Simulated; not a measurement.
Adsorption energy and surface dipole of F on the (100) surface of silicon (p(2x2) alternately buckled dimers; a constructed slab, bottom: monofluoride dimers), one in a cell of 60 Å², started at the site 'top Si #3', worked from the runs' numbers; total energies count from the potentials' own zero.

Method: RPBE, at the PBE geometry (plane waves to 420 eV, PAW).

Set-up: 37 atoms, 11.1 Å thick at the start with caps and adatoms under the adsorbate (thin: gaps and levels are the slab's own); mesh 3x3x1; 0.01 eV smearing; dipole correction on; single point; on the structure that PBE left under its start's symmetry; spin-polarised, ending with about 1.0 μB a cell; orders that need a larger cell were not tried, no spin-orbit, no U, no dispersion correction. The program's check for a lower electronic state was not made. At the end it is bonded to Si. In PBE it is, or lies within 0.03 eV of, the lowest of the starts that converged; the order may differ at this level.

```tsv
quantity	value
slab with the adsorbate	-24496.767 eV
clean slab, same cell and mesh	-23684.740 eV
reference, ½ F2(g)	-807.793 eV
area of the cell	59.84 Å²
change of the step from the bottom to the top vacuum level	0.297 eV
```

What is the adsorption energy against this reference?

E(slab + adsorbate) − E(slab) − E(reference) = -4.23 eV, so in this state the adsorbate is more stable than in the reference, at a coverage of 1.67 a nm².

What dipole does adsorption add to the slab along the outward normal (Helmholtz relation, ε₀ = 0.005526 e/(V·Å))?

p = −ε₀·A·ΔV = -0.098 e·Å = -0.47 D; its negative end points to the vacuum, which raises the vacuum level.
